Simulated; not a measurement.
Here is the system:

A slab with vacuum along the third vector:

```
CELL_PARAMETERS angstrom
      4.80875     0.00000     0.00000
      2.40438     4.58998     0.00000
      0.00000     0.00000    27.50000
ATOMIC_POSITIONS crystal
  O  0.58296 0.27134 0.28672
  Al 0.81171 0.40582 0.31364
  O  0.91415 0.69524 0.31684
  Al 0.55169 0.03339 0.32846
  O  0.15210 0.09250 0.33911
  O  0.56046 0.56202 0.36764
  Al 0.13388 0.75425 0.37146
  O  0.69799 0.03908 0.39132
  Al 0.84119 0.31854 0.41170
  O  0.11112 0.48186 0.41840
  O  0.18224 0.95874 0.43467
  Al 0.44558 0.11968 0.44830
  O  0.60346 0.40154 0.46628
  Al 0.15956 0.68174 0.47656
  O  0.73111 0.85151 0.49150
  O  0.18049 0.32529 0.50850
  Al 0.75204 0.49506 0.52344
  O  0.30814 0.77527 0.53372
  Al 0.46602 0.05712 0.55170
  O  0.72936 0.21807 0.56533
  O  0.80048 0.69494 0.58160
  Al 0.07041 0.85826 0.58830
  O  0.21361 0.13772 0.60868
  Al 0.77772 0.42255 0.62854
  O  0.35114 0.61478 0.63236
  O  0.75950 0.08430 0.66089
  Al 0.35991 0.14341 0.67154
  O  0.99745 0.48156 0.68316
  Al 0.09989 0.77099 0.68636
  O  0.32864 0.90546 0.71328
```

Set-up: 30 atoms, Al12O18, 11.5 Å thick at the start; mesh 6x6x1; 0.025 eV smearing; dipole correction on; all atoms relaxed; held to the start's symmetry, so lower structures may exist; no spin, no spin-orbit, no U.

Problem. What surface energy (mean of both faces) does PBE give?

Solution. 2.00 J/m²

Problem. Predict the gap of the slab on its k-mesh from PBE.

Solution. 3.76 eV

Problem. What is the computed ionisation potential (bulk valence edge below the top vacuum level) (PBE)?

Solution. 8.48 eV

Problem. What is the computed highest filled level below the top vacuum level (PBE)?

Solution. 7.16 eV
